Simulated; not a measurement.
## Si, response to strain

Base system: Si in the diamond structure (space group Fd-3m, No. 227).

```yaml
crystal:
  lattice:
    - [0.00000, 2.72216, 2.72216]
    - [2.72216, 0.00000, 2.72216]
    - [2.72216, 2.72216, 0.00000]
  atoms:
    - { symbol: Si, position: [0.50000, 0.50000, 0.50000] }
    - { symbol: Si, position: [0.75000, 0.75000, 0.75000] }
```

Cartesian axes are those of the cell as printed.

Strains are applied to the cell and any free atomic positions relax; under biaxial strain the out-of-plane vector relaxes too.

All numbers come from an electronic-structure code, r2SCAN, PAW, cutoff 500 eV, spin-orbit coupling left out.

Notes on the quantities. pressure: mean of the normal stresses, compression positive.

```csv
case,gap character,shortest interatomic distance,electron mass,pressure,band gap
base,"indirect, Γ → Γ–X (87 % along)",2.357 Å,"0.91 mₑ along k, 0.19 mₑ across (off the special points)",0.00 GPa,0.78 eV
"biaxial strain −1.74 %, plane normal [001], relaxed out of plane","indirect, Γ → Γ–X (87 % along)",2.340 Å,"0.90 mₑ along k, 0.19 mₑ across (off the special points)",2.25 GPa,0.56 eV
"biaxial strain −1.51 %, plane normal [001], relaxed out of plane","indirect, Γ → Γ–X (87 % along)",2.343 Å,"0.90 mₑ along k, 0.19 mₑ across (off the special points)",1.94 GPa,0.59 eV
"biaxial strain −1.04 %, plane normal [001], relaxed out of plane","indirect, Γ → Γ–X (87 % along)",2.347 Å,"0.90 mₑ along k, 0.19 mₑ across (off the special points)",1.32 GPa,0.65 eV
"biaxial strain +3.26 %, plane normal [110], relaxed out of plane","indirect, Γ → k = (0.400, 0, 0.400) in the run's primitive reciprocal basis",…,"0.95 mₑ along k, 0.19 mₑ across (off the special points)",…,…
"biaxial strain +2.84 %, plane normal [111], relaxed out of plane","indirect, Γ → F–Γ (13 % along)",2.360 Å,–,-3.95 GPa,0.59 eV
isotropic strain +0.79 %,"indirect, Γ → Γ–X (87 % along)",2.376 Å,"0.91 mₑ along k, 0.19 mₑ across (off the special points)",-2.18 GPa,0.82 eV
uniaxial strain ε_zz = +3.83 %,"indirect, Γ → Γ–X (80 % along)",2.388 Å,"0.94 mₑ along k, 0.19 mₑ across (off the special points)",-3.40 GPa,0.63 eV
tensor shear ε_xz = −0.50 %,"indirect, Γ → Γ–X (80 % along)",2.354 Å,–,0.00 GPa,0.72 eV
```

**Question.** Some entries are withheld; estimate them.

**Answer.** 
- biaxial strain +3.26 %, plane normal [110], relaxed out of plane, shortest interatomic distance: 2.379 Å
- biaxial strain +3.26 %, plane normal [110], relaxed out of plane, pressure: -4.42 GPa
- biaxial strain +3.26 %, plane normal [110], relaxed out of plane, band gap: 0.54 eV

A biaxial case was relaxed in a doubled cell and then solved in the primitive one. Masses are band curvatures over ±0.01 Å⁻¹ around the edge. Along k means along the line from Γ to the band edge. Whether these cells are dynamically stable was not tested. Labels are those of the standard path for the cell's own space group. Band edges are placed at the nearest sampled point of that path; 80 % and 87 % along Γ–X are neighbouring points, so the difference between them is no resolved shift of the edge.
